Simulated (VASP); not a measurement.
## CaF2: stress against strain

CaF2 (fluorite, Fm-3m, 13.516 Å³/atom and stress up to 0.27 GPa in the relaxed cell, cube axes along x, y and z) under an equal strain ε along x and y, with z held. r2SCAN in VASP (plane waves, PAW), 600 eV, 10×10×10 Γ-centred mesh, Gaussian smearing 0.05 eV; ions are relaxed, or left where forces stay under 0.02 eV/Å, within the symmetry of each cell. Stress is positive for a compressed cell.

Here s stands for strain and y for stress xx.

```csv
strain (%),stress xx (GPa)
-1.50,3.28
-1.00,2.04
-0.50,0.86
0.00,-0.27
0.50,-1.34
1.00,-2.36
1.50,-3.34
3.00,?
```

Problem. Fit y against s with a straight line, and predict the withheld value at s = 3.00.

Solution. Means: s 0, y -0.161. About the means, the sum of products is -15.430 and the sum of squares of s is 7.0000; the slope is their ratio. Least squares gives y = -0.161 - 2.2043·s. Residuals (row less fit): 0.135, -0.003, -0.081, -0.109, -0.077, 0.005, 0.127; standard error 0.108 (degrees of freedom: 5). The slope gives the elastic constants C11 + C12 = 220 ± 4 GPa (± standard error of the fit, which holds the terms cut off). At the withheld row, y = -0.161 - 2.2043 × 3.0 = -6.774 GPa. The calculation gives -5.99 GPa, 0.784 GPa above the prediction (8.5 % of the range of y in the table). The row lies outside the fitted rows, so this is an extrapolation. From the scatter of the fitted rows alone, a prediction at this place has a standard error of 0.169 GPa, so the miss is 4.6 times that.

A polynomial of degree 2 through the 12 other runs of the series gives -5.94 there, so most of the miss is curvature that the fit leaves out. Rows are the converged runs of the series near zero and its far end, less any whose ions stayed unrelaxed beside relaxed ones; series whose fitted rows scatter by over a few per cent of the range, as at a crossing or softening among them, aren't shown in this form. Most that stay on the fit to the last digits aren't either.
